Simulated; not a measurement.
Run on WC (P-6m2, 2 atoms in the cell): zone-centre phonon calculation.

Method: LDA (PW92), PAW files made with PBE (plane waves).

```
WC
1.0
    1.46227    -2.53274     0.00000
    1.46227     2.53274     0.00000
    0.00000     0.00000     2.85420
W C
1 1
Cartesian
  0.00000   0.00000   0.00000
  1.46227   0.84425   1.42710
```

Reference input (self-consistent single point, DFT, LDA (PW92), plane waves, PAW files made with PBE): basis.ecutwfc = 30.9 Ry; kpoints.mp_grid.grid = 13 13 12; hamiltonian.xc = lda; hamiltonian.pseudopotentials = {kind: paw} (the program's default PAW files); scf.occupations.method = gaussian; scf.occupations.width = 0.0073 Ry. This run's input differs from it in these lines:

Input:
```diff
@@ -11,3 +11,3 @@
 kpoints:
-  mp_grid: { grid: [13, 13, 12] }
+  mp_grid: { grid: [12, 12, 12] }
 hamiltonian:
@@ -17,6 +17,5 @@
   occupations: { method: gaussian, width: 0.0073 Ry }
-output:
-  forces: true
-  eigenvalues: true
-  stress: true
+phonons:
+  method: dfpt
+  qmesh: [2, 2, 2]
```

The program printed (abridged):

```
SCF iter   1: F=—  HF=-10375.355792 eV  |F-HF|=—  |Δ(HF+E_count)|=         —  Δρ=1.30e-1  dr2=4.87e0  ethr=3.10e-3  ⟨swp⟩=5.0  Hψ=8273  notcnv=0
all-band conjugate gradients solve this SCF's bands
preconditioner: auto → none
SCF iter   2: F=—  HF=-10374.760732 eV  |F-HF|=—  |Δ(HF+E_count)|=   5.95e-1  Δρ=9.13e-2  dr2=2.48e0  ethr=3.10e-3  ⟨swp⟩=2.0  Hψ=3316  notcnv=0  defer=1
   [... lines left out ...]
SCF iter   6: F=—  HF=-10374.135152 eV  |F-HF|=—  |Δ(HF+E_count)|=   1.48e-7  Δρ=1.73e-5  dr2=3.71e-8  ethr=7.02e-9  ⟨swp⟩=1.7  Hψ=2196  notcnv=0  defer=1
SCF iter   7: F=—  HF=-10374.135152 eV  |F-HF|=—  |Δ(HF+E_count)|=   4.91e-9  Δρ=1.48e-6  dr2=2.94e-10  ethr=2.06e-10  ⟨swp⟩=2.4  Hψ=2431  notcnv=0  defer=1
SCF iter   8: F=—  HF=-10374.135152 eV  |F-HF|=—  |Δ(HF+E_count)|=  9.64e-11  Δρ=3.10e-7  dr2=1.46e-11  ethr=1.00e-12  ⟨swp⟩=6.1  Hψ=7620  notcnv=0
SCF iter   9: F=-10374.135152 eV  HF=-10374.135152 eV  |F-HF|=5.46e-12  |Δ(HF+E_count)|=  7.28e-12  Δρ=4.08e-8  dr2=1.85e-13  ethr=1.00e-12  ⟨swp⟩=5.2  Hψ=6510  notcnv=0
SCF 1 converged in 9 iterations: F = -10374.135152 eV  dr2 = 1.85e-13
DFPT response loops at q = (0, 0, 0) (fractional): preconditioner auto → Kerker (q_TF=auto, 2.656 Å⁻¹) (partly filled bands, converged f_vac=0.000) …
DFPT response loops at q = (0, 0, -0.5) (fractional): mixed as the last ones told, above
DFPT response loops at q = (0, -0.5, 0) (fractional): mixed as the last ones told, above
DFPT response loops at q = (0, -0.5, -0.5) (fractional): mixed as the last ones told, above
Free energy (F): -10374.135152 eV
Internal energy: -10374.134212 eV  (E = F + TS)
E sigma→0 (E₀):  -10374.134682 eV
Entropy (-TS):   -0.000939 eV (-0.470 meV/atom)
Fermi energy:    19.646818 eV
   [... lines left out ...]
  largest difference from the sums on the solved wave vectors: F 5.97e-2 eV, S 9.20e-5 and C_V 3.23e-5 eV/K
  zero-point energy: 0.150799 eV/cell   skipped modes (ω ≤ 0): 3   left out of the sums: 3.95e-5 of the cell's modes …
```

The run converged in 9 iterations. 

Summary of the result:
* **Free energy E − TS (on the zero of these files)**: -10374.1352 eV
* **Fermi level (on the code's own zero)**: 19.65 eV
* **Zone-centre frequencies (cm⁻¹; negative means imaginary)**: 0, 0, 0, 541, 593, 593

The starting cell has typed, rounded lattice constants, without a prior relaxation at this level. Its lattice was rescaled by up to half a per cent. Spin polarisation is off.

Cost on one core of a shared machine: roughly 90 s.
